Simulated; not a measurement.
P-6m2 Ti2InB2 with two functionals, pressure 3 GPa

Consider Ti2InB2 (space group P-6m2, No. 187; a = 3.082 Å, c = 7.936 Å; a layered ternary boride that has been synthesised).

(Cell as relaxed with PBE.)

Levels (PAW): PBE (420 eV, spin-orbit coupling left out); PBEsol (420 eV, no SOC).

Each level relaxes its own structure.

```csv
base,PBE,PBEsol
volume per atom,13.06 Å³,12.66 Å³
lattice parameter a,5.824 bohr,5.774 bohr
band gap,zero,zero
```

Now apply this change: cell and atoms relaxed at a pressure of 3 GPa.

| quantity | PBE | PBEsol |
|---|---|---|
| c/a ratio | 2.569 | 2.557 |
| volume per atom | 12.80 Å³ | 12.43 Å³ |

PBE's c/a ratio lies 0.012 above PBEsol's; PBE's volume per atom lies 0.37 Å³ above PBEsol's (3.0 %). Neither level is exact; PBEsol is the comparison here, not a measurement.

Load acts through the strain it causes; cell and atoms are relaxed under it. No phonon test of stability was made. The final runs are not spin-polarised. An odd electron count without spin: Ti2InB2.
